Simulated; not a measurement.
**Mo on a Ni site (middle of the slab) in a 3x3 cell of the 1x1 (111) surface of fcc Ni, ferromagnetic**

Computed with PBE (plane waves to 420 eV, PAW).

Model: 36-atom slab, 6.0 Å thick at the start (thin: gaps and levels are the slab's own), 5x5x1 mesh, Fermi-Dirac 0.1 eV, dipole correction, 9 atoms held, the rest relaxed; start symmetry kept, larger cells not searched; spin-polarised, no spin-orbit, no U.

```yaml
formation energy against bcc Mo, fcc Ni, ferromagnetic: -14 kJ/mol
work_function_of_the_top_face: 5.08 eV
change_of_the_work_function: 0.001 eV
change_of_the_step_from_the_bottom_to_the_top_vacuum_level_against_the_clean_slab: 0.033 eV
energy_released_by_relaxation: 0.042 eV
magnetic_moment_of_the_cell: 19.21 μB
largest_move_of_a_host_atom: 0.06 Å
```
